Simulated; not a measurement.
## Thickness series in KBr

The parent structure is KBr in the rock salt structure (space group Fm-3m, No. 225).

```yaml
crystal:
  lattice:
    - [0.00000, 3.35276, 3.35276]
    - [3.35276, 0.00000, 3.35276]
    - [3.35276, 3.35276, 0.00000]
  atoms:
    - { symbol: K, position: [0.00000, 0.00000, 0.00000] }
    - { symbol: Br, position: [0.50000, 0.50000, 0.50000] }
```

Cartesian axes are those of the cell as printed.

Free-standing slabs (2 atom(s) a layer) normal to the z axis with 15 Å of vacuum; in-plane cell held at bulk.

Calculations: Kohn–Sham DFT with the PBE functional, run with PAW and 420 eV plane waves, scalar-relativistic without spin-orbit coupling.

Computed cases, in order: 1 layer; 2 layers; 3 layers; 4 layers; 5 layers; 6 layers; 7 layers.

**Question.** Between which two neighbouring cases does the gap turn between direct and indirect?

**Answer.** Between 1 layer (4.18 eV, indirect, M → Γ) and 2 layers (4.37 eV, direct at Γ). The whole series: 1 layer: 4.18 eV, indirect, M → Γ; 2 layers: 4.37 eV, direct at Γ; 3 layers: 4.32 eV, direct at Γ; 4 layers: 4.32 eV, direct at Γ; 5 layers: 4.32 eV, direct at Γ; 6 layers: 4.31 eV, direct at Γ; 7 layers: 4.31 eV, direct at Γ.

Whether these cells are dynamically stable was not tested. k-point labels follow each cell's own Brillouin zone.
